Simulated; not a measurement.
H on the 1x1 (111) surface of fcc Pd, one in a 2x2 cell, energies for each (26.9 Å²). Energies are against ½ H2(g), without zero-point or thermal terms; each row is named by its start.

Level of theory: PBE (plane waves to 420 eV, PAW).

Q: Which site binds most strongly?
A) hollow Pd-Pd-Pd over Pd at depth 2.3 Å
B) hollow Pd-Pd-Pd over Pd at depth 4.5 Å
C) top Pd

A: B, hollow Pd-Pd-Pd over Pd at depth 4.5 Å. Adsorption energies: hollow Pd-Pd-Pd over Pd at depth 4.5 Å -0.62 eV; hollow Pd-Pd-Pd over Pd at depth 2.3 Å -0.57 eV; top Pd -0.07 eV.
